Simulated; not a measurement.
A geometry from early in the relaxation of a constructed model of the (100) surface of fcc Pt, a pseudomorphic layer of W in the host's stacking (bottom of the slab: a bare face, its two planes held).

```
CELL_PARAMETERS angstrom
      2.80721     0.00000     0.00000
      0.00000     2.80721     0.00000
      0.00000     0.00000    28.50000
ATOMIC_POSITIONS crystal
  Pt 0.50000 0.50000 0.28410
  Pt 0.00000 0.00000 0.35375
  Pt 0.50000 0.50000 0.42340
  Pt 0.00000 0.00000 0.49305
  Pt 0.50000 0.50000 0.56270
  Pt 0.00000 0.00000 0.63235
  W  0.50000 0.50000 0.71590
```

Model: 7-atom slab, 12.3 Å thick at the start, 13x13x1 mesh, Fermi-Dirac 0.1 eV, dipole correction, one frame; symmetry of the start imposed; no spin, no spin-orbit, no U.

Problem. Which of the free atoms feel forces over three tenths of the largest in PBE, and what are they? Held atoms (counted from 1): 1, 2.

Solution. 

```
atom  Fx (eV/Å)    Fy     Fz
----  ---------  ----  -----
Pt6        0.00  0.00   2.45
W7         0.00  0.00  -2.26
```
